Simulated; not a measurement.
The structure below was relaxed with PBEsol-D3(BJ), PAW, 420 eV (no SOC).

```
TaSi2
1.0
    2.88303     0.00000     0.00000
   -1.44151     2.49677     0.00000
    0.00000     0.00000     6.08868
Ta Si
1 2
Direct
  0.00000   0.00000   0.00000
  0.33333   0.66667   0.34086
  0.66667   0.33333   0.65914
```

Find the space group and the Wyckoff positions.

Space group P-3m1 (No. 164); a = b = 2.8830 Å, c = 6.0887 Å, α = β = 90.00°, γ = 120.00°

```tsv
atom	site	symmetry	x	y	z
Ta	1a	-3m.	0.0000	0.0000	0.0000
Si	2d	3m.	0.3333	0.6667	0.3409
```

Describe the coordination.

The crystal has 3 atoms in its conventional cell. Lattice parameters: a = b = 2.8830 Å, c = 6.0887 Å, α = β = 90.00°, γ = 120.00°. Ta has 6 Si at 2.660 Å and 6 Ta at 2.883 Å (cuboctahedral). Si has 3 Si at 2.555 Å on one side and 3 Ta at 2.660 Å on the other, with 6 more Si at 2.883 Å in its own plane.

This is a hypothetical phase of TaSi2, made from layered TaS2 by putting Si in place of S: it was relaxed in the symmetry of its start and not tested for stability. The run was not spin-polarised, so a magnetic state was not tested. The D3 term's C6 switches between coordination references near this geometry, which can add small steps to energies.
